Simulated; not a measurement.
Consider SnSe2 in the CdI2 type structure (space group P-3m1, No. 164; a = 3.826 Å, c = 6.231 Å; layered, stacked along the Cartesian z axis).

All numbers come from an electronic-structure code, r2SCAN+rVV10, PAW, cutoff 500 eV, spin-orbit coupling left out.

For the base:

Band gap: 0.94 eV
Density: 5.82 g/cm³

Perturbation: the layers are restacked (one layer a cell, next layer shifted by a/√3 one way, start R-3m; a/√3 is a third of the long diagonal of a hexagonal layer's cell, and shifts in brackets are in units of the in-plane vectors) and relaxed.

Starting cell:

```xyz
3
Lattice="-1.9129 -3.3133 0.0000 -3.8258 0.0000 0.0000 -1.9129 -1.1044 -6.2309" Properties=species:S:1:pos:R:3 pbc="T T T"
Se    -1.9129    -1.1044     0.0000
Sn    -1.9129    -1.1044    -4.6549
Se    -5.7388    -3.3133    -3.0788
```

**Question.** What happens to the energy relative to the base, band gap, gap character, gap between layers and density?

**Answer.** The energy grows by 6 meV/atom; the band gap decreases by 0.39 eV to 0.55 eV; the gap character (in this cell's own zone, which can be folded) is indirect, Γ–S₀ (47 % along) → F; the gap between layers is 3.19 Å; the density shrinks by 0.10 g/cm³ (5.82 g/cm³ → 5.72 g/cm³).

Stability against distortions was not tested. k-point labels follow each cell's own Brillouin zone.
